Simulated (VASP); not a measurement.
# HgTe: energy against strain

HgTe (zinc blende, F-43m, 34.573 Å³/atom and stress up to 0.01 GPa in the relaxed cell, cube axes along x, y and z) under a strain ε along a cube axis (axis z), the other axes held. PBEsol in VASP (plane waves, PAW), 480 eV, 8×8×8 Γ-centred mesh, Methfessel-Paxton smearing 0.10 eV; ions are relaxed, or left where forces stay under 0.02 eV/Å, within the symmetry of each cell.

Here s stands for strain and y for E less E0.

| strain (%) | E less E0 (meV/atom) |
|---|---|
| -3.00 | ? |
| -1.50 | 1.43 |
| -1.00 | 0.66 |
| -0.50 | 0.19 |
| 0.00 | 0.00 |
| 0.50 | 0.09 |
| 1.00 | 0.46 |
| 1.50 | 1.11 |

Problem. Fit y against s with a parabola, and predict the withheld value at s = -3.00.

Solution. Least squares gives y = -0.002 - 0.1043·s + 0.5648·s². Residuals (row less fit): 0.005, -0.007, -0.001, 0.002, 0.003, 0.002, -0.002; standard error 0.005 (degrees of freedom: 4). Twice the quadratic coefficient over the volume, 2 × 0.5648 meV × 10⁴ × 0.1602 / 34.573 Å³, is the elastic constant C11 = 52.3 ± 0.2 GPa (± standard error of the fit, which holds the terms cut off). At the withheld row, y = -0.002 - 0.1043 × (-3.0) + 0.5648 × (-3.0)² = 5.394 meV/atom. The calculation gives 5.51 meV/atom, 0.116 meV/atom above the prediction (2.1 % of the range of y in the table). The row lies outside the fitted rows, so this is an extrapolation. The scatter of the fitted rows lies at the last printed digit.

A polynomial of degree 3 through the 12 other runs of the series gives 5.50 there, so most of the miss is curvature that the fit leaves out. This level leaves no gap over 0.05 eV at strain -1.00, -0.50, 0.00, 0.50, 1.00, 1.50 %. Spin-orbit coupling is left out, which can shift these values for the heavy elements here. Rows are the converged runs of the series near zero and its far end, less any whose ions stayed unrelaxed beside relaxed ones; series whose fitted rows scatter by over a few per cent of the range, as at a crossing or softening among them, aren't shown in this form. Most that stay on the fit to the last digits aren't either.
